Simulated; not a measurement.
Consider a (0001) superlattice of 1 layers of GaAs and 13 of AlAs (both in the wurtzite type), in-plane lattice that of GaAs; the cell holds Ga1As14Al13 (GaAs and AlAs held in this type, which need not be the stable form).

Level of theory: PBE (plane waves to 420 eV, PAW). Spin–orbit coupling is left out; PBE gaps are too small against experiment. Its k-point mesh 9×9×1, Fermi–Dirac width 0.01 eV.

**Question.** Predict its period and gap.

**Answer.** The period comes out as 46.48 Å, the in-plane lattice vector comes out as 4.050 Å and the PBE gap of the superlattice over the mesh and listed points off it is 1.16 eV.
